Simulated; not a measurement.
AuBr (I4₁/amd, No. 141, 8 atoms in the cell; start mp-570140; a measured phase of this formula has another space group)

Calculation: r²SCAN-D4 (PAW).

Run with plane-wave cutoff 500 eV, 8×8×8 k mesh, gaussian smearing 0.02 eV, scalar-relativistic PAW data made under PBE.

Cell (relaxed at this level):

```cif
data_Au4Br4
_chemical_formula_sum 'Au4 Br4'
_space_group_name_H-M_alt 'P 1'
_space_group_IT_number 1
_cell_length_a 6.76159
_cell_length_b 6.76159
_cell_length_c 6.76159
_cell_angle_alpha 117.271
_cell_angle_beta 117.271
_cell_angle_gamma 94.795
loop_
_space_group_symop_operation_xyz
  'x, y, z'
loop_
_atom_site_label
_atom_site_type_symbol
_atom_site_fract_x
_atom_site_fract_y
_atom_site_fract_z
_atom_site_occupancy
Au1 Au 0.87500 0.62500 0.75000 1
Au2 Au 0.37500 0.12500 0.25000 1
Au3 Au 0.87500 0.12500 0.25000 1
Au4 Au 0.87500 0.12500 0.75000 1
Br1 Br 0.44297 0.94297 0.50000 1
Br2 Br 0.69297 0.69297 0.00000 1
Br3 Br 0.30703 0.30703 0.00000 1
Br4 Br 0.05703 0.55703 0.50000 1
```

```yaml
band_gap: 2.21 eV (on the SCF k mesh)
```

Note: the relaxation could not lower the start's symmetry, so the cell can be a saddle point above a distorted one.

Spin–orbit coupling is not included; with these elements it can move the gap by several tenths of an eV or more.

Static lattice: no zero-point or thermal effects.

A start named mp-… is a Materials Project structure, which need not be a measured phase.
